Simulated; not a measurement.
# Mg in the hcp (Mg type) structure (space group P6_3/mmc, No. 194)

Space group P6₃/mmc (No. 194); a = b = 3.1862 Å, c = 5.2235 Å, α = β = 90.00°, γ = 120.00°

| atom | site | symmetry | x | y | z |
|---|---|---|---|---|---|
| Mg | 2d | -6m2 | 0.6667 | 0.3333 | 0.2500 |

All numbers come from an electronic-structure code, PBE, PAW, cutoff 420 eV, no spin-orbit coupling, earlier PAW set. Settings: 17×17×9 k-points, 0.05 eV Fermi–Dirac smearing. The cell's shape is not converged with the k-mesh: on 12×12×6 points it relaxes to a = 3.210 Å and c = 5.144 Å, at nearly the same volume, so a, c and c/a are rough.

| Item | Result |
|---|---|
| Volume per atom | 22.96 Å³ |
| Density | 1.76 g/cm³ |
| Band gap | zero |
| Total energy | -1923.804 eV/atom (σ→0; compares only within this code and set-up) |

No phonon test of stability was made.
